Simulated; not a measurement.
The parent structure is HfO$_{2}$ (space group P4_2/nmc, No. 137; a = 3.577 Å, c = 5.203 Å).

The other end (x = 1) is ZrO₂ (space group P4_2/nmc, No. 137): 11.30 Å³/atom, gap 4.60 eV; this end may not be an ambient phase.

All numbers come from r2SCAN, without spin-orbit coupling.

Before the change:

| Quantity | Result |
|---|---|
| Band gap | 5.27 eV |
| Volume per atom | 11.09 Å³ |

The change: a fraction x = 0.5 of the Hf sites is given to Zr, ordered in a cell of 12 atoms (starting symmetry P2_1/m) and fully relaxed.

Tabulated Pauling electronegativity and covalent radius: Hf 1.30, 1.75 Å; Zr 1.33, 1.75 Å.

Starting cell:

```yaml
crystal:
  lattice:
    - [-3.58790, 0.00000, 0.00000]
    - [0.00000, -3.58790, -5.21881]
    - [0.00000, -3.58790, 5.21881]
  atoms:
    - { symbol: Zr, position: [0.00000, 0.00000, 0.00000] }
    - { symbol: Hf, position: [0.00000, 0.50000, 0.50000] }
    - { symbol: Hf, position: [0.50000, 0.50000, 0.00000] }
    - { symbol: Zr, position: [0.50000, 0.00000, 0.50000] }
    - { symbol: O, position: [0.00000, 0.65192, 0.84808] }
    - { symbol: O, position: [0.00000, 0.15192, 0.34808] }
    - { symbol: O, position: [0.00000, 0.40192, 0.09808] }
    - { symbol: O, position: [0.00000, 0.90192, 0.59808] }
    - { symbol: O, position: [0.50000, 0.84808, 0.15192] }
    - { symbol: O, position: [0.50000, 0.34808, 0.65192] }
    - { symbol: O, position: [0.50000, 0.59808, 0.40192] }
    - { symbol: O, position: [0.50000, 0.09808, 0.90192] }
```

Q: How does this affect the band gap?

A: The band gap decreases by 0.442 eV (5.27 eV → 4.82 eV).

Q: How does this affect the volume per atom?

A: The volume per atom rises by 0.103 Å³, from 11.09 Å³ to 11.20 Å³.

Q: What does the calculation give for the gap character after the change?

A: The gap character (in this cell's own zone, which can be folded) comes out as indirect, A → Γ.

These are small ordered cells, not random alloys; other orderings at the same x differ. Spin-orbit coupling, missing from the scalar runs, can matter with Hf. Stability against distortions was not tested. This is not the structure that HfO2 has at room temperature and ambient pressure. This is not the structure that ZrO2 has at room temperature and ambient pressure. k-point labels follow each cell's own Brillouin zone.
